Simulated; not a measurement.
**PBE against r2SCAN: CaO, strain tensor (xx, yy, zz, yz, xz, xy) = (+0.08, −0.50, +0.29, −0.89, +0.17, +0.33) %**

Consider CaO in the rock salt structure (space group Fm-3m, No. 225; a = 4.8307 Å). Axes: x, y, z lie along the cube axes.

(Cell as relaxed with PBE.)

Levels (PAW): PBE (420 eV, no SOC); r2SCAN (500 eV, no spin-orbit coupling).

Each level relaxes its own structure.

```tsv
base	PBE	r2SCAN
volume per atom	14.09 Å³	13.78 Å³
lattice parameter a	4.831 Å	4.795 Å
band gap	3.66 eV	4.20 eV
```

It is then changed as follows: the symmetric strain tensor [0.0008 0.0033 0.0017; 0.0033 -0.0050 -0.0089; 0.0017 -0.0089 0.0029], atoms relaxed at fixed cell.

```json
[
 {"quantity": "band gap", "PBE": "3.60 eV", "r2SCAN": "…"},
 {"quantity": "shortest interatomic distance", "PBE": "2.403 Å", "r2SCAN": "…"},
 {"quantity": "pressure (mean of the normal stresses, compression positive)", "PBE": "0.16 GPa", "r2SCAN": "…"}
]
```

What does r2SCAN give?


- band gap, r2SCAN: 4.14 eV
- shortest interatomic distance, r2SCAN: 2.386 Å
- pressure (mean of the normal stresses, compression positive), r2SCAN: 0.17 GPa

PBE's band gap lies 0.54 eV below r2SCAN's; PBE's shortest interatomic distance lies 0.0179 Å above r2SCAN's (0.7 %). Neither level is exact; r2SCAN is the comparison here, not a measurement.

No phonon test of stability was made.
